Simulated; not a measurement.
Zinc blende MgTe (not the stable bulk phase) held on (001) InSb takes an in-plane strain of +2.02 % and relaxes by -2.78 % along the normal; a/√2 of the free crystal is 4.603 Å.

These are PBE (plane waves to 420 eV, PAW) values and carry that method's errors. Spin–orbit coupling is left out. Its k-point mesh 7×7×5, Fermi–Dirac width 0.01 eV.

Task: Find the Poisson ratio that this response implies and the critical thickness by Matthews and Blakeslee for 60° dislocations in a single layer, h = b (1 − ν/4) [ln(h/b) + 1] / [4π f (1 + ν)].

Result: ε⊥/ε∥ = −2ν/(1 − ν) gives ν = 0.41 (an average over this finite strain, with about 0.1 % of mesh error in the strains). With b = a/√2 = 4.60 Å and f = 0.0202, iteration ends at h ≈ 35 Å. The formula is an equilibrium bound; grown layers often stay strained beyond it.
